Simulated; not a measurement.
A set of related cells and their size of the site moment on Y.

Cell A: a sheet of composition Y2, 2 atoms, hexagonal cell of 5.69 Å (28.1 Å²), symmetry P6/mmm, 0.0 Å thick under 16 Å of vacuum, in-plane vectors relaxed; planes from bottom to top: Y2, all atoms in one plane; a model cell; spin state with PBE: parallel moments, net moment 2.5 μB a cell, k-point mesh 12×12×1.
```xyz
2
Lattice="5.6946 0.0000 0.0000 -2.8473 4.9317 0.0000 0.0000 0.0000 16.0000" Properties=species:S:1:pos:R:3 pbc="T T T"
Y      0.0000     3.2878     8.0000
Y      2.8473     1.6439     8.0000
```

Cell B: a sheet of composition Y, 1 atom, square cell of 3.23 Å (10.4 Å²), symmetry P4/mmm, 0.0 Å thick under 16 Å of vacuum, in-plane vectors relaxed; planes from bottom to top: Y; a model cell; spin state with PBE: net moment 0.8 μB a cell, k-point mesh 18×18×1.
```
CELL_PARAMETERS angstrom
      3.23262     0.00000     0.00000
      0.00000     3.23262     0.00000
      0.00000     0.00000    16.00000
ATOMIC_POSITIONS crystal
  Y  0.00000 0.00000 0.50000
```

All numbers come from an electronic-structure code, plane waves with PAW, its PAW set soft_1, cutoff 500 eV with r2SCAN and 420 eV with PBE. The structures are at rest with PBE; other levels are single points on them. Neutral cells; Fermi-Dirac smearing of at most 0.10 eV in the solids, energies taken to zero width. The lattices are those relaxed with PBE, so at other levels the solids can be strained. Spin states are those reached from the starting moments, not proven ground states. A dispersion term ran beside these levels; it doesn't touch the electrons. Spin density integrated in a sphere around each atom, which leaves out much of the moment (with r2SCAN the net moments are 3.9 μB a cell in A and 1.2 μB in B); mean over the atoms, with the range where they differ.

Values (μB):

| cell | r2SCAN |
|---|---|
| A | 1.03 |
| B | 0.50 |

With r2SCAN the value of A exceeds that of B by 0.53 μB.
